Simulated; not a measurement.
zinc blende InP, (111) cell, strained to Ge (held in plane at the lattice of Ge): strain -3.31 and -3.31 % in plane, +1.92 % along the normal after relaxing.

```
CELL_PARAMETERS angstrom
      4.07496     0.00000     0.00000
     -2.03748     3.52902     0.00000
      0.00000     0.00000    10.52131
ATOMIC_POSITIONS crystal
  In 0.00000 0.00000 0.00296
  P  0.00000 0.00000 0.24704
  In 0.33333 0.66667 0.33629
  P  0.33333 0.66667 0.58038
  In 0.66667 0.33333 0.66962
  P  0.66667 0.33333 0.91371
```

Levels used, each named beside its values: PBE (plane waves to 420 eV, PAW); r2SCAN (plane waves to 500 eV, PAW); PBE with spin-orbit coupling (plane waves to 420 eV, PAW); HSE06 (plane waves to 420 eV, PAW); HSE06 with spin-orbit coupling (plane waves to 420 eV, PAW). Geometries and values that name no level are of the first. Values not marked SOC have no spin–orbit coupling; PBE gaps are too small against experiment. Its k-point mesh 9×9×3, Fermi–Dirac width 0.01 eV. HSE06 ran on meshes of its own (6×6×2); its edges and gaps are taken over the mesh and over extra points off it, mostly where PBE has its edges.

All levels ran on one geometry.

```json
[
 {"level": "PBE", "mesh": "9×9×3", "gap (eV)": "0.50", "valence edge over the mean potential (eV)": "3.77", "conduction edge (eV)": "4.28"},
 {"level": "r2SCAN", "mesh": "9×9×3", "gap (eV)": "0.93", "valence edge over the mean potential (eV)": "3.60", "conduction edge (eV)": "4.53"},
 {"level": "HSE06", "mesh": "6×6×2", "gap (eV)": "___", "valence edge over the mean potential (eV)": "___", "conduction edge (eV)": "___"},
 {"level": "PBE+SOC", "mesh": "9×9×3", "gap (eV)": "0.47", "valence edge over the mean potential (eV)": "3.80", "conduction edge (eV)": "4.28"},
 {"level": "HSE06+SOC", "mesh": "6×6×2", "gap (eV)": "___", "valence edge over the mean potential (eV)": "___", "conduction edge (eV)": "___"}
]
```

Complete the blanks.


- HSE06, gap (eV): 1.26
- HSE06, valence edge over the mean potential (eV): 3.36
- HSE06, conduction edge (eV): 4.62
- HSE06+SOC, gap (eV): 1.22
- HSE06+SOC, valence edge over the mean potential (eV): 3.40
- HSE06+SOC, conduction edge (eV): 4.62
